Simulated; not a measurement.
```
Li
1.0
   33.66085     0.00000     0.12397
   16.83043    19.43410    -1.54960
    0.00000     0.00000     2.97523
Li
96
Direct
  0.06854   0.12441   0.09154
  0.14981   0.12429   0.46745
  0.00440   0.00219   0.00408
  0.08922   0.99974   0.35984
  0.17291   0.99732   0.69682
  0.98430   0.12678   0.72361
  0.31175   0.12551   0.20711
  0.39269   0.12617   0.57775
  0.25312   0.99883   0.07699
  0.33407   0.99949   0.44763
  0.41495   0.00026   0.81902
  0.23087   0.12474   0.83571
  0.18600   0.37672   0.35061
  0.26413   0.38125   0.78289
  0.12734   0.25018   0.21423
  0.20828   0.25084   0.59148
  0.28928   0.25153   0.96491
  0.10503   0.37628   0.97490
  0.05863   0.63422   0.89826
  0.14445   0.63247   0.10622
  0.99783   0.50730   0.15533
  0.08194   0.50256   0.71439
  0.16079   0.50820   0.26315
  0.97496   0.63340   0.62945
  0.55660   0.12526   0.29490
  0.64142   0.12281   0.65089
  0.49601   0.00071   0.18728
  0.57728   0.00059   0.56321
  0.66153   0.99821   0.93130
  0.47290   0.12768   0.95800
  0.43278   0.37544   0.48635
  0.51913   0.37055   0.80122
  0.36863   0.25430   0.36558
  0.45211   0.25227   0.72383
  0.53703   0.24898   0.06295
  0.34747   0.37950   0.15229
  0.31580   0.62294   0.71966
  0.40113   0.61858   0.03972
  0.24471   0.50641   0.61550
  0.33004   0.50206   0.93561
  0.41614   0.49664   0.24202
  0.22970   0.62837   0.41324
  0.19373   0.87273   0.93127
  0.27721   0.87070   0.28964
  0.12670   0.75445   0.85398
  0.21306   0.74956   0.16889
  0.29837   0.74550   0.50293
  0.10880   0.87603   0.59216
  0.81344   0.12426   0.17879
  0.89973   0.12552   0.42392
  0.74609   0.99948   0.23114
  0.83238   0.00075   0.47633
  0.91805   0.00289   0.72768
  0.72777   0.12211   0.92743
  0.69147   0.36699   0.32124
  0.77541   0.37080   0.55641
  0.62332   0.24563   0.36779
  0.70913   0.24531   0.63625
  0.79543   0.24657   0.86452
  0.60483   0.36884   0.08226
  0.56391   0.62244   0.94101
  0.64802   0.61769   0.49994
  0.50139   0.49253   0.54897
  0.58720   0.49078   0.75689
  0.67088   0.49159   0.02566
  0.48505   0.61680   0.39214
  0.43756   0.87416   0.06373
  0.51850   0.87482   0.44095
  0.38170   0.74375   0.87241
  0.45984   0.74828   0.30468
  0.54081   0.74872   0.68039
  0.35656   0.87347   0.69030
  0.94123   0.37848   0.14012
  0.02290   0.37955   0.53072
  0.87979   0.24974   0.12601
  0.96386   0.25141   0.42889
  0.04562   0.25191   0.81506
  0.85999   0.37330   0.81368
  0.81002   0.62554   0.15782
  0.89046   0.63150   0.45224
  0.75538   0.49350   0.20286
  0.83582   0.49946   0.49735
  0.91621   0.50536   0.80018
  0.72963   0.61964   0.85498
  0.68198   0.87358   0.22628
  0.76605   0.87525   0.52909
  0.62294   0.74545   0.12455
  0.70461   0.74652   0.51510
  0.78585   0.75169   0.84147
  0.60022   0.87309   0.84011
  0.93670   0.87970   0.01893
  0.02251   0.87938   0.28736
  0.87044   0.75420   0.09867
  0.95437   0.75801   0.33391
  0.04100   0.75617   0.57291
  0.85040   0.87843   0.79060
```

Not a free minimum: the heights of some atoms along the third cell vector were held. Computed with PBE.

**Question.** Which line defects does this cell hold, and where do they run?

**Answer.** Li (bcc), 1/2<111> screw dipole: two lines along the third cell vector, Burgers vector (0.00, 0.00, 2.98) Å and its opposite, glide plane {110}, near (x, y) = (11, 11) Å and (29, 11) Å. Both lines are held about halfway between neighbouring easy sites on {110}.
